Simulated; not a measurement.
Consider BN in the zinc blende structure (space group F-43m, No. 216; a = 3.625 Å). Axes: x, y, z lie along the cube axes.

All numbers come from PBE/PAW, without spin-orbit coupling.

For the base:

| Quantity | Result |
|---|---|
| Band gap | 4.46 eV |
| Electron mass | 0.91 mₑ along k, 0.30 mₑ across (at X) |
| Pressure | 0.00 GPa |

The change: compressive biaxial strain of 1.00 % in the plane normal to [001], as in epitaxy on a mismatched substrate; the out-of-plane cell vector and the atoms relax.

Question: What happens to the band gap, electron mass, ratio −ε⊥/ε∥ and pressure?

Answer: The band gap drops by 0.11 eV (4.46 eV → 4.35 eV); the electron mass goes from 0.91 mₑ along k, 0.30 mₑ across (at X) to 0.90 mₑ along k, 0.30 mₑ across (at X); the ratio −ε⊥/ε∥ amounts to 0.43; the pressure (mean of the normal stresses, compression positive) goes from zero to 6.04 GPa.

Masses are band curvatures over ±0.01 Å⁻¹ around the edge. Along k means along the line from Γ to the band edge. Stability against distortions was not tested.
